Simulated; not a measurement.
We consider CsCaH3 (Pm-3m, No. 221, 5 atoms in the cell; start mp-644203), described by G0W0@PBEsol (hard PAW, contour deformation, complete-basis limit).

Settings: largest k mesh 6×6×6 (not extrapolated in the mesh).

Cell (relaxed with PBEsol):

Space group Pm-3m (No. 221); a = 4.541 Å, b = 4.541 Å, c = 4.541 Å, α = 90.00°, β = 90.00°, γ = 90.00°

| atom | site | symmetry | x | y | z |
|---|---|---|---|---|---|
| Cs | 1a | m-3m | 0.0000 | 0.0000 | 0.0000 |
| Ca | 1b | m-3m | 0.5000 | 0.5000 | 0.5000 |
| H | 3c | 4/mm.m | 0.0000 | 0.5000 | 0.5000 |

Give the computed band gap.


- band gap = 5.32 eV

Note: the gap holds a correction of +0.12 eV to the complete basis.

Spin–orbit coupling is not included.

Computed values are for the static lattice.

Cost on a shared machine: around 3 core-hours (rough).

A start named mp-… is a Materials Project structure, which need not be a measured phase.
